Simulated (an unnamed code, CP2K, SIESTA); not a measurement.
# Code comparison for TiO₂ (P1, 6 atoms in the cell)

Band-structure calculation.

```
TiO2
1.0
   -1.89127     1.89127     4.80751
    1.89127    -1.89127     4.80751
    1.89127     1.89127    -4.80751
Ti O
2 4
Direct
  0.00352   0.97213   0.96936
  0.74238   0.25359   0.49054
  0.97073   0.48159   0.54585
  0.20404   0.21500   0.99882
  0.80665   0.79100   0.02429
  0.52268   0.03668   0.47113
```

Shared settings, as the unnamed code writes them: kpoints.mp_grid.grid = 5 5 6; scf.occupations.method = fixed. Potentials and cutoffs stand in the table.

| code | model | gap along the path (eV) | smallest direct gap (eV) | cutoff |
|---|---|---|---|---|
| SIESTA | LDA PW92, numerical atomic orbitals DZP, PseudoDojo LDA standard norm-conserving potentials (rewritten from UPF to PSML) | 1.96 | 2.40 | grid 350 Ry |
| CP2K | LDA (Pade form), GPW, DZVP-MOLOPT-SR-GTH basis, GTH-PADE potentials (GTH_POTENTIALS) | 2.04 | 2.53 | grid 600 Ry |
| unnamed code | LDA (PW92), PAW files made with PBE | 2.12 | 2.59 | default |

The spread over the programs that give each value: gap along the path within 0.16 eV; smallest direct gap within 0.19 eV.

SIESTA and CP2K use small atom-centred bases, whose incompleteness enters pressures, forces and empty levels differently from a plane-wave cutoff.

The starting cell comes from a database of computed structures (which also holds hypothetical and non-ambient phases and stackings), without a prior relaxation at this level. Its atoms were displaced at random from the sites of space group no. 141.

Keys are those of the unnamed code.
